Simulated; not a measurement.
```
CELL_PARAMETERS angstrom
      5.52534     0.00000     0.00000
      0.00000     5.53545    -0.00592
      0.00000    -0.01166    10.90290
ATOMIC_POSITIONS crystal
  Zn 0.99086 0.99108 0.99394
  Zn 0.50169 0.49854 0.50148
  Zn 0.99086 0.50892 0.25606
  Zn 0.50169 0.00146 0.74852
  Ge 0.00333 0.00025 0.50113
  Ge 0.50318 0.50443 0.99757
  Ge 0.50318 0.99557 0.25243
  Ge 0.00333 0.49975 0.74887
  P  0.24818 0.25000 0.62500
  P  0.74701 0.75000 0.12500
  P  0.75022 0.25702 0.87258
  P  0.25243 0.75215 0.37761
  As 0.24457 0.25000 0.12500
  P  0.75683 0.75000 0.62500
  P  0.75022 0.24298 0.37742
  P  0.25243 0.74785 0.87239
```

Level of theory: PBE (plane waves to 420 eV, PAW). No spin–orbit coupling; PBE gaps are too small against experiment. Its k-point mesh 4×4×2, Fermi–Dirac width 0.01 eV.

Give the composition and order of this alloy cell, and its volume, bond lengths and gap.

A 16-atom cell of ZnGe(P,As)2 started in the chalcopyrite structure, site fractions P 0.875, As 0.125, short-range order -0.14 among the nearest mixed sites of the first mixed sublattice (0 is random, a negative value favours unlike neighbours), space group P2 at the end.
```
Quantity                                                                                          Value
---------------------------------------------------------  --------------------------------------------
volume per atom                                                                                20.84 Å³
P–Zn bonds (within 1.22 times the sum of covalent radii)   2.385 Å on average, from 2.376 to 2.394 (14)
Ge–P bonds (within 1.22 times the sum of covalent radii)   2.364 Å on average, from 2.357 to 2.368 (14)
As–Zn bonds (within 1.22 times the sum of covalent radii)   2.460 Å on average, from 2.460 to 2.460 (2)
As–Ge bonds (within 1.22 times the sum of covalent radii)   2.442 Å on average, from 2.442 to 2.442 (2)
PBE gap over the mesh and listed points off it                                                  1.01 eV
```
